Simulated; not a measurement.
Start from BAsO$_{4}$ (space group I-4, No. 82; a = 4.5107 Å, c = 6.7987 Å).

The other end (x = 1) is AsPO4 (space group I-4, No. 82; a hypothetical phase, not in the database extracts checked): 17.17 Å³/atom, gap 2.62 eV; this end kept its I-4 symmetry as it relaxed, which holds As on a symmetric four-fold site, and may not be an ambient phase.

The values are results of an electronic-structure code, PBEsol, PAW, cutoff 420 eV, without spin-orbit coupling, not measurements.

Now apply this change: a fraction x = 0.5 of the B sites is given to P, ordered in a cell of 12 atoms (starting symmetry P1) and fully relaxed.

Starting cell:

```
CELL_PARAMETERS angstrom
      0.00000    -4.85205     0.00000
     -2.42602    -2.42602     3.65660
     -7.27807    -2.42602    -3.65660
ATOMIC_POSITIONS crystal
  B  0.12500 0.12500 0.62500
  P  0.62500 0.62500 0.12500
  As 0.00000 0.00000 0.00000
  As 0.50000 0.50000 0.50000
  O  0.86941 0.72122 0.98688
  O  0.36941 0.22122 0.48688
  O  0.23093 0.06097 0.79531
  O  0.73093 0.56097 0.29531
  O  0.76342 0.38029 0.64595
  O  0.26342 0.88029 0.14595
  O  0.13624 0.83752 0.57186
  O  0.63624 0.33752 0.07186
```

Estimate the effect on the mixing energy, gap character and deviation of the volume from the linear.

The mixing energy amounts to -51 meV/atom (against an end that may be hypothetical); the gap character (in this cell's own zone, which can be folded) is indirect, Y → X; the deviation of the volume from the linear (Vegard-type) interpolation is -9.7 %.

Each cell is one ordered arrangement of few atoms, which overstates ordering effects compared with a random alloy. Whether these cells are dynamically stable was not tested. With P(V) in place of B(III), charge balance makes the As in AsPO4 As(III), whose lone pair favours an off-centre site that I-4 forbids. The mixed cell, free in P1, has one As with three O neighbours at 1.82 to 1.86 Å and one with four at 1.69 to 1.73 Å. The negative mixing energy and the volume deviation therefore include the release of this constraint and don't show that B and P mix favourably against a fully relaxed AsPO4. k-point labels follow each cell's own Brillouin zone.
